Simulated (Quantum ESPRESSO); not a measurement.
# A self-consistent single point of ZrSn2 (Fddd, 6 atoms in the cell) with Quantum ESPRESSO

Method: PBEsol, PseudoDojo standard norm-conserving (PBESOL) pseudopotentials (plane waves; Quantum ESPRESSO).

Input:

```fortran
&CONTROL
 calculation = 'scf'
 prefix = 'ZrSn2'
 outdir = './work'
 pseudo_dir = './'
 tprnfor = .true.
 tstress = .true.
/
&SYSTEM
 ibrav = 0
 nat = 6
 ntyp = 2
 ecutwfc = 75
 occupations = 'smearing'
 smearing = 'mp'
 degauss = 0.0147
/
&ELECTRONS
 conv_thr = 1.0e-11
 mixing_beta = 0.7
/
ATOMIC_SPECIES
Zr    91.2240  Zr.upf
Sn   118.7100  Sn.upf
CELL_PARAMETERS {angstrom}
   0.0000000000     4.8309050000     4.9711100000
   2.8524450000     0.0000000000     4.9711100000
   2.8524450000     4.8309050000     0.0000000000
ATOMIC_POSITIONS {angstrom}
Zr    2.8524450000    4.8309050000    4.9711100000
Zr    4.2786675000    7.2463575000    7.4566650000
Sn    1.4262225000    0.7801911575    2.4855550000
Sn    1.4262225000    4.0507138425    2.4855550000
Sn    2.8524450000    1.6352613425    4.9711100000
Sn    2.8524450000    8.0265486575    4.9711100000
K_POINTS {automatic}
5 5 5  0 0 0
```

Output, abridged:

```
     Message from routine setup:
     using ibrav=0 with symmetry is DISCOURAGED, use correct ibrav instead
     G-vector sticks info
     --------------------
     sticks:   dense  smooth     PW     G-vecs:    dense   smooth      PW
     Sum        2653    2653    745                81093    81093   12139

     bravais-lattice index     =            0
     lattice parameter (alat)  =      13.0992  a.u.
     unit-cell volume          =     924.5401 (a.u.)^3
     number of atoms/cell      =            6
     number of atomic types    =            2
     number of electrons       =        80.00
     number of Kohn-Sham states=           48
     kinetic-energy cutoff     =      75.0000  Ry
     charge density cutoff     =     300.0000  Ry
     scf convergence threshold =      1.0E-11
     mixing beta               =       0.7000
     number of iterations used =            8  plain     mixing
     Exchange-correlation= PBESOL
                           (   1   4  10   8   0   0   0)

     crystal axes: (cart. coord. in units of alat)
               a(1) = (   0.000000   0.696921   0.717148 )
               a(2) = (   0.411503   0.000000   0.717148 )
               a(3) = (   0.411503   0.696921   0.000000 )

     reciprocal axes: (cart. coord. in units 2 pi/alat)
               b(1) = ( -1.215059  0.717441  0.697206 )
               b(2) = (  1.215059 -0.717441  0.697206 )
               b(3) = (  1.215059  0.717441 -0.697206 )

     ./Zr.upf
     Pseudo is Norm-conserving + core correction, Zval = 12.0
     Using radial grid of 1604 points,  6 beta functions with:

     ./Sn.upf
     Pseudo is Norm-conserving + core correction, Zval = 14.0
     Using radial grid of 1630 points,  8 beta functions with:

     atomic species   valence    mass     pseudopotential
     Zr               12.00    91.22400     Zr( 1.00)
     Sn               14.00   118.71000     Sn( 1.00)

      8 Sym. Ops., with inversion, found ( 4 have fractional translation)

   Cartesian axes

     site n.     atom                  positions (alat units)
         1        Zr     tau(   1) = (   0.4115025   0.6969213   0.7171477  )
         2        Zr     tau(   2) = (   0.6172538   1.0453819   1.0757215  )
         3        Sn     tau(   3) = (   0.2057513   0.1125528   0.3585738  )
         4        Sn     tau(   4) = (   0.2057513   0.5843685   0.3585738  )
         5        Sn     tau(   5) = (   0.4115025   0.2359078   0.7171477  )
         6        Sn     tau(   6) = (   0.4115025   1.1579347   0.7171477  )

     number of k points=    27  Methfessel-Paxton smearing, width (Ry)=  0.0147
                       cart. coord. in units 2pi/alat
        k(    1) = (   0.0000000   0.0000000   0.0000000), wk =   0.0160000
        k(    2) = (   0.2430119   0.1434882  -0.1394413), wk =   0.1280000
        k(    3) = (   0.4860238   0.2869765  -0.2788826), wk =   0.1280000
   [... 24 lines left out ...]

     Dense  grid:    81093 G-vectors     FFT dimensions: (  80,  60,  60)

     Initial potential from superposition of free atoms

     starting charge      79.9901, renormalised to      80.0000

     Self-consistent Calculation

     iteration #  1     ecut=    75.00 Ry     beta= 0.70
     Davidson diagonalization with overlap
     ethr =  1.00E-02,  avg # of iterations =  2.1

     Threshold (ethr) on eigenvalues was too large:
     Diagonalizing with lowered threshold

     Davidson diagonalization with overlap
     ethr =  1.38E-04,  avg # of iterations =  6.3

     total energy              =    -831.84582741 Ry
     estimated scf accuracy    <       0.11294853 Ry

     iteration #  2     ecut=    75.00 Ry     beta= 0.70
     Davidson diagonalization with overlap
     ethr =  1.41E-04,  avg # of iterations =  4.5

     total energy              =    -831.85324724 Ry
     estimated scf accuracy    <       0.12355393 Ry

     iteration #  3     ecut=    75.00 Ry     beta= 0.70
     Davidson diagonalization with overlap
     ethr =  1.41E-04,  avg # of iterations =  3.4

     total energy              =    -831.88342418 Ry
     estimated scf accuracy    <       0.00856064 Ry

   [... 7 blocks of this kind left out ...]

     iteration # 11     ecut=    75.00 Ry     beta= 0.70
     Davidson diagonalization with overlap
     ethr =  1.00E-13,  avg # of iterations =  5.2

     total energy              =    -831.88507692 Ry
     estimated scf accuracy    <          4.0E-11 Ry

     iteration # 12     ecut=    75.00 Ry     beta= 0.70
     Davidson diagonalization with overlap
     ethr =  1.00E-13,  avg # of iterations =  2.0

     End of self-consistent calculation

          k = 0.0000 0.0000 0.0000 ( 10135 PWs)   bands (ev):

   -35.1428 -35.1296 -13.2657 -13.2591 -13.2285 -13.2132 -13.1734 -13.1721
    -7.5726  -7.5311  -7.5054  -7.4391  -7.4176  -7.4123  -7.4077  -7.3903
    -7.3829  -7.3723  -7.3585  -7.3493  -7.3469  -7.3273  -7.3243  -7.3192
    -7.3048  -7.2921  -7.2822  -7.2041   2.8478   7.1132   7.5776   9.1969
     9.5115   9.9690  10.5732  11.6103  11.9414  12.2645  12.3724  12.5851
    12.8130  15.6468  16.0986  16.2520  16.9345  17.0032  17.1059  17.1831

          k = 0.2430 0.1435-0.1394 ( 10131 PWs)   bands (ev):

   -35.1418 -35.1305 -13.2681 -13.2562 -13.2322 -13.2118 -13.1787 -13.1707
    -7.5695  -7.5400  -7.4913  -7.4545  -7.4343  -7.4231  -7.4003  -7.3954
    -7.3851  -7.3788  -7.3648  -7.3524  -7.3306  -7.3228  -7.3178  -7.3121
    -7.2978  -7.2862  -7.2669  -7.2118   3.1770   6.8447   7.0604   8.2409
     9.9461  10.5270  10.9691  11.3966  11.8678  12.3310  12.6422  12.7368
    13.1856  15.1657  15.8904  16.1610  16.4942  16.6655  16.8852  17.3328

   [... 25 blocks of this kind left out ...]

     the Fermi energy is    13.6470 ev

!    total energy              =    -831.88507692 Ry
     estimated scf accuracy    <          4.8E-14 Ry
     smearing contrib. (-TS)   =      -0.00039529 Ry
     internal energy E=F+TS    =    -831.88468163 Ry

     The total energy is F=E-TS. E is the sum of the following terms:
     one-electron contribution =    -192.03487464 Ry
     hartree contribution      =     149.81861530 Ry
     xc contribution           =    -214.93415799 Ry
     ewald contribution        =    -574.73426431 Ry

     convergence has been achieved in  12 iterations

     Forces acting on atoms (cartesian axes, Ry/au):

     atom    1 type  1   force =    -0.00000000    0.00000000   -0.00000000
     atom    2 type  1   force =     0.00000000    0.00000000    0.00000000
     atom    3 type  2   force =     0.00000000   -0.00011365    0.00000000
     atom    4 type  2   force =     0.00000000    0.00011365    0.00000000
     atom    5 type  2   force =    -0.00000000    0.00011365    0.00000000
     atom    6 type  2   force =     0.00000000   -0.00011365   -0.00000000

     Total force =     0.000227     Total SCF correction =     0.000000

          total   stress  (Ry/bohr**3)                   (kbar)     P=      -25.93
  -0.00019435  -0.00000000   0.00000000          -28.59       -0.00        0.00
   0.00000000  -0.00021299  -0.00000000            0.00      -31.33       -0.00
   0.00000000   0.00000000  -0.00012152            0.00        0.00      -17.88

   JOB DONE.
```

The run converged in 12 iterations.

The starting cell comes from a database of computed structures (which also holds hypothetical and non-ambient phases and stackings), without a prior relaxation at this level.

Cost on one core of a shared machine: roughly 8 min.
